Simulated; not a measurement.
Base system: C in the diamond structure (space group Fd-3m, No. 227; a = 3.554 Å). Axes: x, y, z lie along the cube axes.

Perturbation: uniaxial strain ε_yy = −0.87 %, all other strain components held at zero; the atoms relax in the strained cell.

Levels (PAW): PBEsol (420 eV, scalar-relativistic without spin-orbit coupling); r2SCAN (500 eV, scalar-relativistic without spin-orbit coupling); HSE06 (420 eV, spin-orbit coupling left out).

One geometry, relaxed with PBEsol, under each level:

| level | band gap | lowest conduction level above the VBM at special points | electron mass | hole mass | pressure |
|---|---|---|---|---|---|
| PBEsol | 3.82 eV | M 4.42 eV; X 4.63 eV; S₀ 5.32 eV; S 5.32 eV | 1.6 mₑ along k, 0.29 mₑ across (off the special points) | 0.53 mₑ along y, 0.28 mₑ across (at Γ) | 4.00 GPa |
| r2SCAN | (withheld) | (withheld) | (withheld) | (withheld) | (withheld) |
| HSE06 | 5.10 eV | M 5.72 eV; X 5.94 eV; S₀ 6.68 eV; Γ 6.87 eV | – | – | – |

Task: Give the withheld r2SCAN results.

Result: 
- r2SCAN, band gap: 4.16 eV
- r2SCAN, lowest conduction level above the VBM at special points: M 4.83 eV; X 5.05 eV; S₀ 5.77 eV; S 5.77 eV
- r2SCAN, electron mass: 1.6 mₑ along k, 0.27 mₑ across (off the special points)
- r2SCAN, hole mass: 0.48 mₑ along y, 0.27 mₑ across (at Γ)
- r2SCAN, pressure: 6.58 GPa

Single points use the geometry relaxed with PBEsol. Their cutoffs differ, which shifts pressures a little. HSE06 gaps are upper bounds (no full band path). Effective masses come from finite differences of ±0.01 Å⁻¹. Along k means along the line from Γ to the band edge. No phonon test of stability was made. Labels are those of the standard path for the cell's own space group.
